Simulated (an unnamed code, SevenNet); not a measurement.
For an idealised AlB2-type YSi₂ with every silicon site filled (the real AlB2-type yttrium silicide has silicon vacancies, so its cell differs), the machine-learned potential SevenNet-0 (trained on PBE and PBE+U data) gives:

- lattice constant a = 4.108 Å
- lattice parameter c = 3.954 Å

### Question
What does r²SCAN in the unnamed code (plane waves, PAW) give for the same quantities?

### Answer

- lattice constant a: 4.068 Å (shrinks by 1.0 %)
- lattice parameter c: 3.999 Å (increases by 1.1 %)

Changes are worked out from the printed values.

Unless a cell is named, each level is at its own relaxed cell (SevenNet-0 19.26, r²SCAN 19.10 Å³/atom).

The crystal itself was run without spin with r²SCAN; a magnetic state was not tried in these runs.

Caveats: the relaxation could not lower the start's symmetry, so the cell can be a saddle point above a distorted one (SevenNet-0, r²SCAN). The unnamed code's density-functional and Hartree–Fock values are scalar-relativistic unless marked +SOC, with PAW data made under PBE.

The unnamed code is a quantum-chemistry and plane-wave program.
